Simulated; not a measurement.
A 97-atom cell of C interstitial in 4H silicon carbide, charge +1, off equilibrium (a step of a relaxation). All values below come from PBE, PAW (plane waves to 420 eV). 2×2×2 shifted k-points, spin-polarised from a moment of 1 μB. The relaxation began from the geometry relaxed at the charge before, with small random moves. Other starts of this defect can end lower.

```
97
Lattice="9.282 0.000 0.000 0.000 10.718 0.000 0.000 0.000 10.129" Properties=species:S:1:pos:R:3 pbc="T T T"
Si    -0.061    -0.015     4.974
Si    -0.171    -0.118    10.105
Si    -0.018     1.775     2.496
Si     0.007     3.531     7.582
Si     1.458     0.807     7.361
Si     1.531     2.699     5.044
Si     1.605     2.894    10.262
Si     1.540     4.523     2.573
C     -0.008     0.041     1.862
C     -0.142    -0.061     6.789
C     -0.021     1.791     4.402
C      0.003     3.580     9.482
C      2.027     1.256     9.855
C      1.548     2.722     1.980
C      1.534     2.699     6.965
C      1.526     4.500     4.464
Si    -0.027     5.371     5.074
Si    -0.030     5.376    10.095
Si    -0.022     7.157     2.529
Si    -0.039     8.909     7.591
Si     1.523     6.260     7.592
Si     1.524     8.047     5.055
Si     1.513     8.062    10.113
Si     1.548     9.827     2.502
C     -0.014     5.373     1.897
C     -0.012     5.355     7.004
C     -0.023     7.159     4.434
C     -0.117     8.822     9.475
C      1.544     6.280     9.495
C      1.530     8.045     1.882
C      1.522     8.045     6.960
C      1.525     9.828     4.399
Si     3.088    -0.004     5.032
Si     3.283    -0.007    10.241
Si     3.095     1.802     2.544
Si     3.065     3.566     7.631
Si     4.610     0.900     7.585
Si     4.630     2.688     5.070
Si     4.660     2.699    10.118
Si     4.623     4.478     2.527
C      3.133    -0.009     1.977
C      3.051     0.029     6.901
C      3.084     1.792     4.439
C      3.171     3.692     9.533
C      4.703     0.909     9.488
C      4.634     2.693     1.884
C      4.626     2.685     6.962
C      4.620     4.476     4.436
Si     3.075     5.380     5.074
Si     3.114     5.432    10.133
Si     3.078     7.170     2.537
Si     3.054     8.960     7.596
Si     4.617     6.265     7.597
Si     4.617     8.037     5.073
Si     4.633     8.066    10.129
Si     4.662     9.813     2.571
C      3.089     5.387     1.901
C      3.071     5.369     6.966
C      3.078     7.159     4.438
C      3.077     8.976     9.514
C      4.654     6.296     9.503
C      4.631     8.050     1.901
C      4.608     8.040     6.967
C      4.641     9.821     4.449
Si     6.172    -0.003     5.048
Si     6.147     0.007    10.110
Si     6.186     1.795     2.526
Si     6.161     3.606     7.600
Si     7.669     0.871     7.574
Si     7.730     2.680     5.053
Si     7.759     2.648    10.105
Si     7.728     4.474     2.530
C      6.178     0.009     1.878
C      6.147    -0.004     6.939
C      6.173     1.786     4.428
C      6.204     3.608     9.473
C      7.658     0.883     9.441
C      7.739     2.679     1.851
C      7.759     2.680     6.962
C      7.723     4.475     4.434
Si     6.162     5.360     5.059
Si     6.175     5.352    10.121
Si     6.170     7.138     2.531
Si     6.158     8.931     7.588
Si     7.713     6.243     7.587
Si     7.699     8.034     5.043
Si     7.679     7.984    10.111
Si     7.718     9.822     2.500
C      6.175     5.355     1.894
C      6.166     5.359     6.959
C      6.157     7.144     4.429
C      6.168     8.945     9.489
C      7.703     6.225     9.488
C      7.710     8.031     1.875
C      7.687     8.026     6.941
C      7.684     9.807     4.376
C      1.066     0.591     9.104
```

Problem. Which atoms (counted from 1) feel the largest forces, and how much energy is released by the end of this relaxation?

Solution. 
```
atom     Fx     Fy     Fz  size (eV/Å)
----  -----  -----  -----  -----------
C97    3.09   1.84   0.87         3.70
C13   -1.51  -2.90  -1.35         3.54
Si7   -0.29   2.80  -0.15         2.82
Si2   -2.11  -1.29   0.92         2.64
Si5   -1.06   0.98  -1.33         1.96
C10    0.78   0.09   1.66         1.84
```
Relaxation lowers the energy by 0.94 eV.
